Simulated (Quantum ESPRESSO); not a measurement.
Input and output of a self-consistent single point for TiAl (P4mm, 2 atoms in the cell) (Quantum ESPRESSO).

Computed with PBEsol, GBRV 1.5 ultrasoft (PBESOL) pseudopotentials (plane waves; Quantum ESPRESSO).

```yaml
crystal:
  lattice:
    - [3.16316, 0.00000, 0.00000]
    - [0.00000, 3.16316, 0.00000]
    - [0.00000, 0.00000, 3.16316]
  atoms:
    - { symbol: Ti, position: [0.00000, 0.00000, 0.01581] }
    - { symbol: Al, position: [0.50000, 0.50000, 0.50000] }
```

Reference input (self-consistent single point, DFT, PBEsol, plane waves, GBRV 1.5 ultrasoft (PBESOL) pseudopotentials): ecutwfc = 50 Ry; ecutrho = 400 Ry; occupations = smearing; smearing = gauss; degauss = 0.0073499 Ry; potentials = {Ti: ti_pbesol_v1.4.uspp.F.UPF, Al: al_pbesol_v1.uspp.F.UPF}; K_POINTS = automatic 7 7 7 0 0 0; conv_thr = 1e-10 Ry. This run's input differs from it in these lines:

```diff
@@ -16,4 +16,4 @@
  occupations = 'smearing'
- smearing = 'gauss'
- degauss = 0.0073499
+ smearing = 'mp'
+ degauss = 0.02205
 /
@@ -29,3 +29,3 @@
 K_POINTS automatic
-7 7 7  0 0 0
+12 12 12  0 0 0
 CELL_PARAMETERS alat
```

Output, abridged:

```
     Self-consistent Calculation

     iteration #  1     ecut=    50.00 Ry     beta= 0.70

     negative rho (up, down):  1.130E-03 0.000E+00

     total energy              =    -125.58299132 Ry
     estimated scf accuracy    <       0.52439312 Ry

     iteration #  2     ecut=    50.00 Ry     beta= 0.70

     negative rho (up, down):  6.908E-04 0.000E+00

     total energy              =    -125.48730837 Ry
     estimated scf accuracy    <       1.68803194 Ry

     iteration #  3     ecut=    50.00 Ry     beta= 0.70

     negative rho (up, down):  6.485E-04 0.000E+00

     total energy              =    -125.84397209 Ry
     estimated scf accuracy    <       0.02433485 Ry

   [... 6 blocks of this kind left out ...]

     iteration # 10     ecut=    50.00 Ry     beta= 0.70

     negative rho (up, down):  6.600E-04 0.000E+00

     total energy              =    -125.84886085 Ry
     estimated scf accuracy    <          5.7E-10 Ry

     iteration # 11     ecut=    50.00 Ry     beta= 0.70

     negative rho (up, down):  6.600E-04 0.000E+00
     End of self-consistent calculation

     Number of k-points >= 100: set verbosity='high' to print the bands.

     the Fermi energy is    11.5467 ev

!    total energy              =    -125.84886085 Ry
     estimated scf accuracy    <          3.5E-11 Ry
     smearing contrib. (-TS)   =      -0.00038843 Ry
     internal energy E=F+TS    =    -125.84847242 Ry

     convergence has been achieved in  11 iterations

     negative rho (up, down):  6.600E-04 0.000E+00

     Forces acting on atoms (cartesian axes, Ry/au):

     atom    1 type  1   force =     0.00000000    0.00000000   -0.01255682
     atom    2 type  2   force =     0.00000000    0.00000000    0.01255682

     Total force =     0.017758     Total SCF correction =     0.000000

     negative rho (up, down):  6.600E-04 0.000E+00
          total   stress  (Ry/bohr**3)                   (kbar)     P=       -7.74
  -0.00004977   0.00000000   0.00000000           -7.32        0.00        0.00
   0.00000000  -0.00004977   0.00000000            0.00       -7.32        0.00
   0.00000000   0.00000000  -0.00005821            0.00        0.00       -8.56

   JOB DONE.
```

The run converged in 11 iterations. Against the reference run the free energy rises by 8.0 meV/atom, the pressure goes from -0.92 to -0.77 GPa and the largest force moves little (0.325 to 0.323 eV/Å).

The starting cell comes from a database of computed structures (which also holds hypothetical and non-ambient phases and stackings), without a prior relaxation at this level. Its lattice was rescaled by up to half a per cent. One atom was moved a little off its site on purpose. Spin polarisation is off.

Cost on one core of a shared machine: roughly 70 s.
